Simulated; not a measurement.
Start of a relaxation of Y-slab on GaS (a run towards one local minimum of the spacing) (facing atoms over hollows or bridges; layers strained to one cell):

```xyz
8
Lattice="3.5913 0.0000 0.0000 -1.7957 3.1102 0.0000 0.0000 0.0000 33.9700" Properties=species:S:1:pos:R:3 pbc="T T T"
S      1.7957     1.0367     9.0000
Ga     0.0000     2.0735    10.0900
Ga     0.0000     2.0735    12.5500
S      1.7957     1.0367    13.6400
Y      0.0000     2.0735    16.5400
Y      1.7957     1.0367    19.3500
Y      0.0000     2.0735    22.1600
Y      1.7957     1.0367    24.9700
```

Computed with PBE+D3(BJ) (plane waves to 420 eV, PAW). Scalar-relativistic, without spin–orbit coupling. Its k-point mesh 15×15×1, Fermi–Dirac width 0.05 eV. A dipole correction is on.

Held fixed: the whole cell; x and y of atoms 7, 8 are held; free forces relaxed under 0.012 eV/Å.

Q: What does it relax into, and how much energy is released?

A: The energy falls by 0.606 eV, and the end has space group P3m1, which the start had and the run cannot lower; the largest move of an atom within the cell is 0.577 Å (S4).

```xyz
8
Lattice="3.5913 0.0000 0.0000 -1.7957 3.1102 0.0000 0.0000 0.0000 33.9700" Properties=species:S:1:pos:R:3 pbc="T T T"
S      1.7957     1.0367     9.3078
Ga     0.0000     2.0735    10.3967
Ga     0.0000     2.0735    12.8371
S      1.7957     1.0367    14.2172
Y      0.0000     2.0735    16.1303
Y      1.7957     1.0367    18.9932
Y      0.0000     2.0735    21.8215
Y      1.7957     1.0367    24.5962
```
